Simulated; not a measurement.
Ga(P,As): Ga4AsP3

A 32-atom cell of Ga(P,As) started in the zinc blende structure, site fractions P 0.750, As 0.250, short-range order -0.06 in the first shell of the mixed sites (0 is random, a negative value favours unlike neighbours), space group P1 at the end.

The mixing enthalpy is taken against the end members in the zinc blende type, relaxed in the same cell and mesh.

The numbers are results of PBE (plane waves to 420 eV, PAW), not measurements. Spin–orbit coupling is left out; PBE gaps are too small against experiment. Its k-point mesh 3×3×3, Fermi–Dirac width 0.01 eV.

```
Property                                                                                               Result
----------------------------------------------------------  -------------------------------------------------
volume per atom                                                                                      21.52 Å³
Ga–P bonds                                                       2.392 Å on average, from 2.376 to 2.406 (48)
As–Ga bonds                                                      2.463 Å on average, from 2.452 to 2.477 (16)
mixing enthalpy per site of the mixed sublattice                                                       10 meV
departure of the mean lattice parameter from Vegard's line  under 0.15 %, inside the noise of the relaxations
PBE gap over the mesh and listed points off it                                                        1.18 eV
```

```yaml
crystal:
  lattice:
    - [-5.56349, 5.56364, 5.56262]
    - [5.56403, -5.56353, 5.56305]
    - [5.56280, 5.56285, -5.56251]
  atoms:
    - { symbol: Ga, position: [0.99943, 0.25731, 0.75077] }
    - { symbol: Ga, position: [0.00103, 0.50269, 0.50064] }
    - { symbol: Ga, position: [0.99927, 0.74273, 0.24330] }
    - { symbol: Ga, position: [0.25672, 0.99864, 0.75694] }
    - { symbol: Ga, position: [0.99301, 0.99337, 0.00106] }
    - { symbol: Ga, position: [0.25000, 0.25720, 0.50668] }
    - { symbol: Ga, position: [0.24942, 0.50600, 0.24898] }
    - { symbol: Ga, position: [0.49933, 0.74993, 0.75081] }
    - { symbol: Ga, position: [0.25117, 0.75079, 0.99975] }
    - { symbol: Ga, position: [0.50854, 0.00150, 0.50052] }
    - { symbol: Ga, position: [0.50650, 0.24998, 0.25070] }
    - { symbol: Ga, position: [0.74822, 0.49804, 0.74879] }
    - { symbol: Ga, position: [0.49277, 0.49330, 0.99331] }
    - { symbol: Ga, position: [0.74305, 0.74208, 0.49916] }
    - { symbol: Ga, position: [0.75029, 0.00635, 0.24985] }
    - { symbol: Ga, position: [0.75123, 0.24990, 0.99896] }
    - { symbol: P, position: [0.24917, 0.50196, 0.99912] }
    - { symbol: P, position: [0.25098, 0.74821, 0.75098] }
    - { symbol: As, position: [0.25257, 0.00005, 0.50074] }
    - { symbol: P, position: [0.50308, 0.25009, 0.00108] }
    - { symbol: As, position: [0.25085, 0.25161, 0.25064] }
    - { symbol: P, position: [0.50085, 0.50187, 0.75110] }
    - { symbol: P, position: [0.49892, 0.74998, 0.50094] }
    - { symbol: P, position: [0.74719, 0.99995, 0.99907] }
    - { symbol: P, position: [0.50102, 0.00002, 0.24915] }
    - { symbol: P, position: [0.75079, 0.25171, 0.75078] }
    - { symbol: P, position: [0.75088, 0.49805, 0.50094] }
    - { symbol: P, position: [0.99892, 0.74594, 0.99689] }
    - { symbol: As, position: [0.74746, 0.74846, 0.24755] }
    - { symbol: As, position: [0.99920, 0.00018, 0.75076] }
    - { symbol: P, position: [0.99901, 0.25409, 0.50105] }
    - { symbol: P, position: [0.99912, 0.49800, 0.24898] }
```
